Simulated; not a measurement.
The reference is BaZrO3 in the cubic perovskite structure (space group Pm-3m, No. 221; a = 4.205 Å). Axes: x, y, z lie along the cube axes.

Level of theory: r2SCAN, no SOC.

Before the change:

| Item | Value |
|---|---|
| Band gap | 3.73 eV |
| Volume per atom | 14.87 Å³ |

The change: uniaxial stress, 2 GPa compression along x, with the cell and atoms free to relax against it.

### Question
Estimate the effect on the band gap.

### Answer
The band gap decreases by 0.02 eV (3.73 eV → 3.71 eV).

### Question
Estimate the electron mass at the conduction band minimum after the change, along x and across it.

### Answer
The electron mass is 2.7 mₑ along x, 0.36 mₑ across (at Γ).

### Question
What does the calculation give for the volume per atom after the change?

### Answer
The volume per atom falls by 0.06 Å³ (14.87 Å³ → 14.81 Å³).

Load acts through the strain it causes; cell and atoms are relaxed under it. Effective masses come from finite differences of ±0.01 Å⁻¹. Stability under load was not tested beyond the relaxation.
